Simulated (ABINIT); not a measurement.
Checking a run of ABINIT on SiB6 (Pm-3m, 7 atoms in the cell). The aim is a self-consistent single point with DFT, PBEsol, plane waves, norm-conserving pseudopotentials (PseudoDojo nc-sr-04 PBEsol standard).

Cell that was meant: a = 4.1335 Å, b = 4.1335 Å, c = 4.1335 Å, α = 90.00°, β = 90.00°, γ = 90.00°.

Part of the input:

```
         0.5000000000    0.2000400000    0.5000000000
         0.5000000000    0.5000000000    0.7999600000
         0.5000000000    0.5000000000    0.2000400000
ecut 5.7 Ha
occopt 6
tsmear 0.00999582
nband 16
```

Log, with long lists cut:

```
 Symmetries : space group Pm -3 m (#221); Bravais cP (primitive cubic)

 -outvars: echo values of preprocessed input variables --------
   [... lines left out ...]

 getcut: wavevector=  0.0000  0.0000  0.0000  ngfft=  18  18  18
         ecut(hartree)=      5.700   => boxcut(ratio)=   2.14411

12 -116133 2 -1 1510                          pspcod,pspxc,lmax,lloc,mmax
     nproj     2     2     2

12 -116133 1 -1 1534                          pspcod,pspxc,lmax,lloc,mmax
     nproj     2     2     0

   5.95627091E+02                                ecore*ucvol(ha*bohr**3)

_setup2: Arith. and geom. avg. npw (full set) are     310.384     310.350
--- !BeginCycle
solver: {iscf: 7, nstep: 50, nline: 4, wfoptalg: 0, }
tolerances: {toldfe: 1.00E-09, }
...

     iter   Etot(hartree)      deltaE(h)  residm     vres2
 ETOT  1  -20.751081133067    -2.075E+01 2.163E-02 1.754E+02
 ETOT  2  -20.999180822155    -2.481E-01 6.507E-03 5.359E+00
 ETOT  3  -21.008833888426    -9.653E-03 5.928E-04 4.746E-01
 ETOT  4  -21.009572013806    -7.381E-04 6.966E-04 5.555E-02
 ETOT  5  -21.009667197054    -9.518E-05 9.632E-05 2.402E-03
 ETOT  6  -21.009671143463    -3.946E-06 1.926E-04 1.332E-04
 ETOT  7  -21.009671377025    -2.336E-07 4.388E-05 3.527E-06
 ETOT  8  -21.009671383242    -6.217E-09 6.593E-05 2.682E-08
 ETOT  9  -21.009671383290    -4.785E-11 6.353E-05 1.577E-10
 ETOT 10  -21.009671383290    -1.243E-13 8.797E-05 3.212E-14
 At SCF step   10, etot is converged :
  for the second time, diff in etot=  1.243E-13 < toldfe=  1.000E-09

 Cartesian components of stress tensor (hartree/bohr^3)
  sigma(1 1)=  8.94870590E-04  sigma(3 2)=  0.00000000E+00
  sigma(2 2)=  8.94870590E-04  sigma(3 1)=  0.00000000E+00
  sigma(3 3)=  8.94870590E-04  sigma(2 1)=  0.00000000E+00

 ----iterations are completed or convergence reached----

 reduced coordinates (array xred) for    7 atoms
       0.000000000000      0.000000000000      0.000000000000
       0.799960000000      0.500000000000      0.500000000000
       0.200040000000      0.500000000000      0.500000000000
       0.500000000000      0.799960000000      0.500000000000
       0.500000000000      0.200040000000      0.500000000000
   [... lines left out ...]
 Fermi (or HOMO) energy (hartree) =   0.23256   Average Vxc (hartree)=  -0.39396
 Fermi (or HOMO) energy (eV) =   6.32830   Average Vxc (eV)= -10.72019
total_energy        : -2.10096713832898E+01
   [... lines left out ...]
total_energy_eV     : -5.71702232783155E+02
band_energy         :  2.45538379300825E-01
...

-Cartesian components of stress tensor (GPa)         [Pressure= -2.6328E+01 GPa]
- sigma(1 1)=  2.63279973E+01  sigma(3 2)=  0.00000000E+00
- sigma(2 2)=  2.63279973E+01  sigma(3 1)=  0.00000000E+00
- sigma(3 3)=  2.63279973E+01  sigma(2 1)=  0.00000000E+00

 Calculation completed.
```

Problem. Is this run sound? If not, what is wrong?

Solution. The run is not sound. The fault is a basis or grid far too coarse for these potentials. Far below the cutoff that the potentials were made for, the basis cannot represent the orbitals near the nuclei, and energies, forces and above all the stress go wrong. To fix it, restore the cutoff that the potentials need and check convergence. The run converged in 10 iterations without an error; against the sound input the free energy goes up by 2.79 eV/atom, the pressure goes from -1.98 to -26.33 GPa and the largest force goes from 0.081 to 2.323 eV/Å.

The sound input it was made from differs as follows (other fixes are possible):
```diff
-ecut 5.7 Ha
+ecut 38 Ha
```

With that input, the run converged in 10 iterations: free energy E − TS -591.24 eV; Fermi level (on the code's own zero) 5.74 eV; pressure -1.98 GPa; largest force (vector length) 0.081 eV/Å (DFT, PBEsol, plane waves, norm-conserving pseudopotentials (PseudoDojo nc-sr-04 PBEsol standard)).

On the sound input: the starting cell comes from a database of computed structures (which also holds hypothetical and non-ambient phases and stackings), without a prior relaxation at this level.
